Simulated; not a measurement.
Cu(Ga,Sc)O2: Cu8Ga7ScO16

A 32-atom cell of Cu(Ga,Sc)O2 started in the delafossite structure, site fractions Ga 0.875, Sc 0.125, short-range order -0.14 in the first shell of the mixed sites (0 is random, a negative value favours unlike neighbours), space group P-1 at the end.

Calculation: PBE (plane waves to 420 eV, PAW). Scalar-relativistic, without spin–orbit coupling; PBE gaps are too small against experiment. Its k-point mesh 4×4×3, Fermi–Dirac width 0.01 eV.

| Property | Value |
|---|---|
| volume per atom | 11.58 Å³ |
| Ga–O bonds | 2.022 Å on average, from 2.014 to 2.033 (42) |
| Cu–O bonds | 1.864 Å on average, from 1.856 to 1.872 (16) |
| Cu–Sc distances (neighbouring layers, not bonds) | 3.407 Å on average, from 3.406 to 3.409 (6) |
| O–Sc bonds | 2.112 Å on average, from 2.111 to 2.112 (6) |
| coordination after relaxation | as in delafossite: six O around each Ga and Sc, two O around each Cu |
| PBE gap over the mesh and listed points off it | 0.93 eV |

```xyz
32
Lattice="-1.5224 4.3968 -5.7674 4.5679 -0.8790 -5.7673 -6.0904 -5.2759 0.0004" Properties=species:S:1:pos:R:3 pbc="T T T"
Ga     0.0199     0.0007    -8.6529
Ga     0.0120    -1.7331    -2.8850
Ga    -1.5225     0.8794    -2.8836
Ga     1.5108     2.6129    -8.6495
Ga    -4.5874    -4.3968    -2.8813
Ga    -1.5119    -2.6637    -8.6442
Sc    -3.0450     0.0003    -8.6507
Ga    -3.0557    -1.7324    -2.8899
Cu    -3.0913    -3.5000    -5.7701
Cu    -4.6139    -0.9045    -5.7624
Cu     0.0464    -3.4916    -5.7718
Cu    -1.4763    -0.8961    -5.7640
Cu    -3.0413     1.8087    -5.7646
Cu     1.5266    -0.8719    -5.7693
Cu    -0.0037     1.7517    -5.7652
Cu    -0.0038    -0.0499    -0.0026
O     -0.0063     0.0100    -1.8711
O     -3.0469    -3.5199    -7.6324
O     -4.6393    -0.9249    -7.6194
O     -4.5580    -2.6456    -1.8694
O     -1.4510    -0.9241    -7.6198
O     -1.5228    -2.5504    -1.8563
O      1.5298    -0.8669    -7.6409
O     -0.0077     1.7497    -7.6347
O     -3.1165    -3.4720    -3.9143
O     -4.5775    -0.8715    -3.8975
O     -1.4507     0.9256    -9.6821
O     -1.5207    -0.8762    -3.9017
O      1.5291     0.8698    -9.6634
O      1.5306    -0.8699    -3.8998
O     -0.0070     1.7467    -3.8936
O     -3.0448    -1.8457    -9.6778
```
